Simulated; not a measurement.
Defect migration in zinc-blende ZnS: interstitial H, charge state +1. The step: several atoms move together, H the farthest; the atom moves 1.65 Å along (-0.28, -0.08, 0.08) of the unit cell; the moving atom starts with neighbours S at 1.35 Å and ends with S at 1.35; Zn at 2.15 Å. A PBE band (plane-wave PAW, the Γ point alone, 64 host sites, 22 SCF runs with any check of the saddle's order, static, no finite-size correction) gives a forward barrier of 0.049 eV. The saddle point's order was not checked, and it lies on a symmetry element of the cell, where a band can be held. The charge state is imposed; whether it is stable for some Fermi level was not computed. Sites that were not tried may lie lower. The start lies 0.15 eV above the lowest site run (PBE).

Single points at the band's start and saddle point can refine it. Rough cost of one point, in units of the band's mean SCF on the same machine:

| Level | Cost of one point |
|---|---|
| PBE, a 2×2×2 k-point mesh shifted by half a step | about 7 |
| r2SCAN at 500 eV, the Γ point alone | about 3 |

### Question
Which of these move the barrier by more than 0.1 eV, and how far does each move it?

### Answer
Not one does. PBE, a 2×2×2 k-point mesh shifted by half a step: -0.02 eV; r2SCAN at 500 eV, the Γ point alone: 0.00 eV. Each functional is compared with PBE at the same k-points.

The program is a first-principles code.
